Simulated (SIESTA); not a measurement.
Input and output of a relaxation of cell and atoms for RuOF₄ (P1, 24 atoms in the cell) (SIESTA).

Method: GGA PBEsol, numerical atomic orbitals DZP, PseudoDojo PBEsol standard norm-conserving potentials (rewritten from UPF to PSML) (SIESTA 5.4.2).

```
RuOF4
1.0
    6.26700     0.00000     0.00000
    0.00000     8.84945     0.00000
   -6.11681     0.00000     6.47649
Ru O F
4 4 16
Cartesian
  0.32534   7.23025   0.96448
 -0.11374   1.59083   5.50851
  2.89472   2.84658   2.26368
 -2.73069   5.98338   4.25157
 -0.12255   3.21162   5.55963
  0.23239   5.62609   0.87992
 -2.78358   7.61341   4.15094
  2.94797   1.21895   2.34023
  0.31200   0.99906   0.79575
 -0.17878   7.86493   5.68065
  2.93901   5.44720   2.45485
 -2.74081   3.45424   3.99202
 -0.73346   1.04839   3.81480
  0.89806   7.79104   2.67870
 -2.15217   5.54802   5.90040
  2.29438   3.31436   0.58319
  2.02821   7.77751   0.38858
 -1.90936   1.07420   6.06142
  1.18249   3.35491   2.82733
 -1.06203   5.50587   3.65304
 -4.41083   5.43152   4.83875
  4.57216   3.39075   1.67311
  1.52534   1.03231   4.86599
 -1.41176   7.83798   1.59035
```

Reference input (self-consistent single point, DFT, GGA PBEsol, numerical atomic orbitals DZP, PseudoDojo PBEsol standard norm-conserving potentials (rewritten from UPF to PSML)): XC.functional = GGA; XC.authors = PBEsol; potentials = PseudoDojo PBEsol standard; PAO.BasisSize = DZP; PAO.EnergyShift = 0.01 Ry; MeshCutoff = 300 Ry; kgrid.MonkhorstPack = 4 3 3 shifted by 0.5 0.5 0.5; OccupationFunction = MP; OccupationMPOrder = 0; ElectronicTemperature = 50 meV; MaxSCFIterations = 150; SCF.Mixer.Method = Pulay. This run's input differs from it in these lines:

```diff
@@ -65,2 +65,7 @@
 Diag.ParallelOverK           true
+MD.TypeOfRun                 FIRE
+MD.Steps                     40
+MD.MaxForceTol               0.02 eV/Ang
+MD.VariableCell              true
+MD.MaxStressTol              0.05 GPa
 WriteForces                  true
```

The program printed (abridged):

```
        iscf     Eharris(eV)        E_KS(eV)     FreeEng(eV)     dDmax    Ef(eV) dHmax(eV)
   scf:    1   -22942.764907   -23291.400113   -23291.400113  1.202624 -0.598929 37.221493
   scf:    2   -23462.596657   -23386.673455   -23386.673455  0.383282 -2.863459 24.253310
   scf:    3   -23387.342516   -23433.994312   -23433.994312  0.511546 -5.632299 13.621388
   scf:    4   -23098.011925   -23345.615290   -23345.615315  0.453778 -2.994936 26.630829
   scf:    5   -23483.680902   -23439.463832   -23439.463885  0.342874 -5.327530 10.313492
   [... 18 lines left out ...]
   scf:   24   -23451.274749   -23451.274742   -23451.274743  0.000302 -5.887270  0.003469
   scf:   25   -23451.274746   -23451.274744   -23451.274745  0.000133 -5.887568  0.002251
   scf:   26   -23451.274745   -23451.274745   -23451.274746  0.000043 -5.887631  0.001199
   scf:   27   -23451.274745   -23451.274745   -23451.274746  0.000077 -5.887810  0.000588
SCF Convergence by DM+H criterion
max |DM_out - DM_in|         :     0.0000769842
max |H_out - H_in|      (eV) :     0.0005884582
SCF cycle converged after 27 iterations

Using DM_out to compute the final energy and forces

siesta: E_KS(eV) =           -23451.2747

siesta: E_KS - E_eggbox =    -23451.2747

siesta: Atomic forces (eV/Ang):
     1   -1.589288    3.669187    0.137316
   [... lines left out ...]
siesta: Pressure (static):        -63.85143622  kBar
siesta: Pressure (total):        -63.85143622  kBar
No target stress found, assuming hydrostatic MD.TargetPressure.
Target stress (kBar)
outcell: Cell volume (Ang**3)        :    280.3804
        iscf     Eharris(eV)        E_KS(eV)     FreeEng(eV)     dDmax    Ef(eV) dHmax(eV)
siesta: Pressure (static):          2.00610264  kBar
siesta: Pressure (total):          2.00610264  kBar
outcell: Cell volume (Ang**3)        :    280.3804
siesta: FreeEng =    -23453.591410
   [... lines left out ...]
              0.021   0.021   0.005   0.005   0.003

Species: F
Atom  Qatom  Qorb
               2s      2s      2py     2pz     2px     2py     2pz     2px
               3Pdxy   3Pdyz   3Pdz2   3Pdxz   3Pdx2-y2
   9  7.251   1.833   0.046   1.818   1.798   2.016  -0.063  -0.112  -0.110
              0.003   0.005   0.007   0.005   0.003
  10  7.252   1.833   0.046   1.818   1.802   2.015  -0.064  -0.113  -0.110
   [... 29 lines left out ...]

mulliken: Qtot =      200.000

Mulliken Atomic Populations:
Atom #   charge [q] valence [e]  Species
     1     0.941925   15.058075  Ru
     2     0.941336   15.058664  Ru
     3     0.942869   15.057131  Ru
     4     0.941702   15.058298  Ru
     5    -0.061244    6.061244  O
     6    -0.061563    6.061563  O
     7    -0.061226    6.061226  O
   [... 17 lines left out ...]
 Total     0.000000
```

The relaxation stopped at its limit of 40 steps, unconverged: the largest force was still 0.46 eV/Å, against the 0.02 eV/Å asked for. The run was without spin polarisation, so no magnetic state of the Ru(VI) ions was tried.

The starting cell comes from a database of computed structures (which also holds hypothetical and non-ambient phases and stackings), without a prior relaxation at this level. Its atoms were displaced at random from the sites of space group no. 14. Values carry the incompleteness of an atom-centred basis.

Cost on one core of a shared machine: roughly 40 min.
